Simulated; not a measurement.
```xyz
16
Lattice="4.4258 0.0000 0.0000 -2.2129 3.8329 0.0000 0.0000 0.0000 28.9458" Properties=species:S:1:pos:R:3 pbc="T T T"
Hg     0.0000     0.0000    -0.0026
Se     0.0000     0.0000     2.7169
Hg     0.0000     5.1105     3.6192
Se     0.0000     5.1105     6.3304
Hg     0.0000     2.5553     7.2326
Se     0.0000     2.5553     9.9449
Hg     0.0000     0.0000    10.8488
Se     0.0000     0.0000    13.5681
Hg     0.0000     2.5553    14.4719
Se     0.0000     2.5553    17.1899
Hg     0.0000     0.0000    18.0935
Se     0.0000     0.0000    20.8119
Hg     0.0000     2.5553    21.7136
Se     0.0000     2.5553    24.4250
Hg     0.0000     5.1105    25.3270
Se     0.0000     5.1105    28.0391
```

The numbers are results of PBE (plane waves to 420 eV, PAW), not measurements. Scalar-relativistic, without spin–orbit coupling; with elements this heavy it can move edges by tenths of an eV. Its k-point mesh 12×12×2, Fermi–Dirac width 0.01 eV.

Problem. Which polytype is this, and how does it compare with the cubic form?

Solution. HgSe 8H (hcchhhcc), stacking ACBABABC, hexagonality 50 %, space group P3m1 (a stacking that need not occur in nature); +2.9 meV/atom against 3C, layer spacing over a = 0.8175 (ideal 0.8165).
